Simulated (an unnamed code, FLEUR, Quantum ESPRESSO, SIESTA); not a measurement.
**One structure in several programs: Ba₂PdO₃ (Immm, 6 atoms in the cell)**

Self-consistent single point.

```
CELL_PARAMETERS angstrom
     -1.93974     2.05751     6.68574
      1.93974    -2.05751     6.68574
      1.93974     2.05751    -6.68574
ATOMIC_POSITIONS crystal
  Ba 0.64529 0.64529 0.00000
  Ba 0.35471 0.35471 0.00000
  Pd 0.00000 0.00000 0.00000
  O  0.84579 0.84579 0.00000
  O  0.15421 0.15421 0.00000
  O  0.50000 0.00000 0.50000
```

Shared settings, as the unnamed code writes them: kpoints.mp_grid.grid = 3 3 3; scf.occupations.method = fermi_dirac; scf.occupations.width = 0.1 eV. Potentials and cutoffs stand in the table.

```
code                                                                                                                                      model  pressure (GPa)  largest force (eV/Å)           cutoff
----------------  -----------------------------------------------------------------------------------------------------------------------------  --------------  --------------------  ---------------
FLEUR                                                                           PBEsol, all-electron FLAPW (FLEUR), scalar-relativistic valence               –                 0.111  Kmax 4.6 1/bohr
unnamed                                                                                                         PBEsol, PAW files made with PBE           -4.41                 0.097          default
SIESTA            GGA PBEsol, numerical atomic orbitals TZP, PseudoDojo PBEsol standard norm-conserving potentials (rewritten from UPF to PSML)           -1.09                 0.612      grid 400 Ry
Quantum ESPRESSO                                                                           PBEsol, GBRV 1.5 ultrasoft (PBESOL) pseudopotentials           -2.96                 0.085            40 Ry
```

Size of the force on each atom (eV/Å): Sizes of forces hide their directions.

```csv
code,Ba1,Ba2,Pd3,O4,O5,O6
FLEUR,0.111,0.111,0.000,0.073,0.073,0.000
unnamed code,0.097,0.097,0.000,0.025,0.025,0.000
SIESTA,0.612,0.612,0.000,0.303,0.303,0.000
Quantum ESPRESSO,0.085,0.085,0.000,0.032,0.032,0.000
```

A dash marks a value that a program does not give, or that is left out as unsure.

On the unnamed code's run: spin polarisation is off.

The spread over the programs that give each value: pressure within 3.32 GPa; largest force within 0.527 eV/Å.

SIESTA uses small atom-centred bases, whose incompleteness enters pressures, forces and empty levels differently from a plane-wave cutoff. FLEUR treats all electrons, but the usual bases taken here (sphere radii, linearisation, local orbitals, empty states) were not tested for convergence, so the values are no reference for the others. The unnamed code's pressure is given at a fixed set of plane waves, as the other plane-wave codes print theirs; with its correction for the finite basis it is -4.14 GPa (the shift of 0.27 GPa shows how far the cutoff is from converged). In the pressure, SIESTA (by 2.60) lies more than 1 GPa from the median of the plane-wave programs. In the force vectors, SIESTA (by 0.521) lies more than 0.08 eV/Å from the median of the plane-wave programs.

On the base mesh (6 6 6) the same programs gave: the unnamed code pressure -4.36 GPa; Quantum ESPRESSO pressure -2.91 GPa; SIESTA pressure -1.28 GPa. The unnamed code's largest force falls there from 0.097 to 0.061 eV/Å, so the forces above are not converged with the 3 3 3 mesh and only compare the programs at equal mesh.

The starting cell comes from a database of computed structures (which also holds hypothetical and non-ambient phases and stackings), without a prior relaxation at this level.

Left out of this page: CP2K (on another mesh).

Keys are those of the unnamed code.
